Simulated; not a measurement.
ZrO2 (model structure, started from the cotunnite type, Pnma, No. 62, 12 atoms in the cell) was calculated with PBEsol (plane waves, PAW).

Settings: plane-wave cutoff 520 eV, 6×10×6 k mesh (along the axes of the cell as run), Fermi–Dirac smearing 0.01 eV, scalar-relativistic PAW data made under PBE.

Cell (relaxed at this level):

```cif
data_O8Zr4
_chemical_formula_sum 'Zr4 O8'
_space_group_name_H-M_alt 'P 1'
_space_group_IT_number 1
_cell_length_a 5.55250
_cell_length_b 3.31928
_cell_length_c 6.47161
_cell_angle_alpha 90.000
_cell_angle_beta 90.000
_cell_angle_gamma 90.000
loop_
_space_group_symop_operation_xyz
  'x, y, z'
loop_
_atom_site_label
_atom_site_type_symbol
_atom_site_fract_x
_atom_site_fract_y
_atom_site_fract_z
_atom_site_occupancy
Zr1 Zr 0.75325 0.25000 0.61100 1
Zr2 Zr 0.25325 0.25000 0.88900 1
Zr3 Zr 0.24675 0.75000 0.38900 1
Zr4 Zr 0.74675 0.75000 0.11100 1
O1 O 0.64007 0.25000 0.92542 1
O2 O 0.14007 0.25000 0.57458 1
O3 O 0.35993 0.75000 0.07458 1
O4 O 0.85993 0.75000 0.42542 1
O5 O 0.52427 0.25000 0.33886 1
O6 O 0.02427 0.25000 0.16114 1
O7 O 0.47573 0.75000 0.66114 1
O8 O 0.97573 0.75000 0.83886 1
```

Task: Predict the band gap.

Result: 
band gap: 2.83 eV

Note: the relaxation could raise the start's symmetry but not lower it, so the cell can be a saddle point.

Spin–orbit coupling is not included.

Computed values are for the static lattice.

A model structure was made by putting elements into a prototype or built by hand; it is no filed structure, need not be a known phase, and can be a saddle point held by its symmetry.
